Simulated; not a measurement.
## A computed series for C: response to strain

Start from C (space group Fmmm, No. 69; a = 2.456 Å, b = 4.251 Å, c = 6.753 Å; layered, stacked along the Cartesian z axis). Axes: x, y, z lie along a, b, c of the conventional cell.

Strains are applied to the cell and any free atomic positions relax; under stress the whole cell relaxes.

All numbers come from r2SCAN+rVV10 (PAW, scalar-relativistic without spin-orbit coupling).

Notes on the quantities. energy relative to the base: free energy F; pressure: mean of the normal stresses, compression positive.

| change | energy relative to the base | shortest interatomic distance | pressure | space group |
|---|---|---|---|---|
| base | 0 meV/atom | 141.7 pm | 0.0 GPa | Fmmm (No. 69) |
| isotropic strain +0.46 % | +1.5 meV/atom | 142.3 pm | -3.9 GPa | Fmmm (No. 69) |
| isotropic strain +1.33 % | (withheld) | 143.6 pm | (withheld) | Fmmm (No. 69) |
| uniaxial strain ε_zz = −5.20 % | +3.7 meV/atom | 141.7 pm | (withheld) | Fmmm (No. 69) |
| uniaxial stress, 0.5 GPa tension along x | 0.0 meV/atom | 141.7 pm | – | Fmmm (No. 69) |
| tensor shear ε_yz = −3.95 % | -0.4 meV/atom | 141.8 pm | -0.3 GPa | C2/m (No. 12) |

Q: Complete the table.

A: 
- isotropic strain +1.33 %, energy relative to the base: +12 meV/atom
- isotropic strain +1.33 %, pressure: -10.6 GPa
- uniaxial strain ε_zz = −5.20 %, pressure: 0.8 GPa

The k-mesh was 16 × 16 × 16 on the two-atom primitive cell. The base is a stacking of graphite layers held by symmetry, not a minimum: the yz shear slides the layers over each other and lowers the energy. Stability against other distortions was not tested. The base started in Cmme and relaxed to Fmmm at this level. This is not the structure that C has at room temperature and ambient pressure.
